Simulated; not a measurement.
P, response to strain

Take black phosphorus (space group Cmce, No. 64; a = 3.351 Å, b = 9.888 Å, c = 3.819 Å; layered, stacked along the Cartesian y axis; relaxed with 0.1 eV smearing) as the base. At this level the cell relaxes to one much denser than the real crystal, mostly by shrinking along c, and is metallic, whereas real black phosphorus is a semiconductor. The responses below are those of this compressed, metallic state. Axes: x, y, z lie along a, b, c of the conventional cell.

Strains are applied to the cell and any free atomic positions relax; under biaxial strain the out-of-plane vector relaxes too.

Method: PBEsol-D3(BJ), no spin-orbit coupling, earlier PAW set.

Notes on the quantities. energy relative to the base: free energy F; pressure: mean of the normal stresses, compression positive.

```tsv
change	energy relative to the base	largest internal atomic displacement	pressure	shortest interatomic distance
base	0 meV/atom	–	0.0 GPa	2.235 Å
biaxial strain +2.19 %, plane normal [001], relaxed out of plane	–	–	-2.0 GPa	2.250 Å
isotropic strain −3.81 %	+38 meV/atom	0.067 Å	7.5 GPa	2.217 Å
uniaxial strain ε_yy = −1.34 %	+1.0 meV/atom	0.011 Å	0.7 GPa	2.236 Å
tensor shear ε_yz = +1.96 %	+1.6 meV/atom	0.039 Å	0.1 GPa	2.236 Å
tensor shear ε_xy = +3.14 %	+3.5 meV/atom	0.079 Å	-0.1 GPa	2.239 Å
```

No phonon test of stability was made.
